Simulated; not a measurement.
**zincblende BN (F-43m), biaxial stress in the (111) plane: does the functional matter?**

```cif
data_BN
_chemical_formula_sum 'B1 N1'
_space_group_name_H-M_alt 'P 1'
_space_group_IT_number 1
_cell_length_a 2.54960
_cell_length_b 2.54960
_cell_length_c 2.54960
_cell_angle_alpha 60.000
_cell_angle_beta 60.000
_cell_angle_gamma 60.000
loop_
_space_group_symop_operation_xyz
  'x, y, z'
loop_
_atom_site_label
_atom_site_type_symbol
_atom_site_fract_x
_atom_site_fract_y
_atom_site_fract_z
_atom_site_occupancy
B1 B 0.00000 0.00000 0.00000 1
N1 N 0.25000 0.25000 0.25000 1
```

One set of cells (cell and atoms relaxed with PBEsol, then loaded; compression positive), bands by the program at 2 levels.

| Level | gap at -18.00 GPa (eV) | gap unloaded (eV) | gap at 18.00 GPa (eV) |
|---|---|---|---|
| PBE | 4.370 | 4.481 | 4.458 |
| r2SCAN | 4.889 | 5.008 | 4.991 |

Question: Do the levels agree better on the gap or on its shift under load?

Answer: Changes against zero load: PBE -0.111 and -0.023 eV; r2SCAN -0.119 and -0.017 eV. The unloaded gaps spread over 0.527 eV and the shifts over 0.008 eV, so the levels agree better on the shift. Adding the shifts of PBE to the unloaded gap of r2SCAN gives 4.897 and 4.985 eV, against 4.889 and 4.991 eV computed.

 Gaps are resolved to about 0.01 eV; the mean electron masses of the levels agree within half at each load. Every relaxation keeps the zincblende phase, so a transition, a distortion that breaks the symmetry or fracture can't show.
